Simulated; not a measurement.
## How far PBE and PBEsol part for AlAs, tensor shear ε_xz = −3.35 %

Base system: AlAs in the zinc blende structure (space group F-43m, No. 216; a = 5.728 Å). Axes: x, y, z lie along the cube axes.

(Cell as relaxed with PBE.)

Levels (PAW, earlier PAW set): PBE (420 eV, no spin-orbit coupling); PBEsol (420 eV, spin-orbit coupling left out).

Each level relaxes its own structure.

| base | PBE | PBEsol |
|---|---|---|
| volume per atom | 23.49 Å³ | 22.84 Å³ |
| lattice parameter a | 5.728 Å | 5.674 Å |
| band gap | 1.50 eV | 1.34 eV |

The change: tensor shear ε_xz = −3.35 % (engineering shear γ = -0.0670); the atoms relax in the strained cell.

| quantity | PBE | PBEsol |
|---|---|---|
| band gap | 1.01 eV | … |
| stress (xx, yy, zz, yz, xz, xy; compression positive) | (0.15, -0.06, 0.15, 0.00, 3.45, 0.00) GPa | … |
| valence-band top at Γ (three highest levels, from the VBM) | 0.00, -0.32, -0.52 eV | … |

Question: Given the PBE results, estimate those of PBEsol.

Answer: 
- band gap, PBEsol: 0.83 eV
- stress (xx, yy, zz, yz, xz, xy; compression positive), PBEsol: (0.14, -0.09, 0.14, 0.00, 3.46, 0.00) GPa
- valence-band top at Γ (three highest levels, from the VBM), PBEsol: 0.00, -0.34, -0.57 eV

PBE's band gap lies 0.18 eV above PBEsol's. Neither level is exact; PBEsol is the comparison here, not a measurement.

Stability against distortions was not tested.
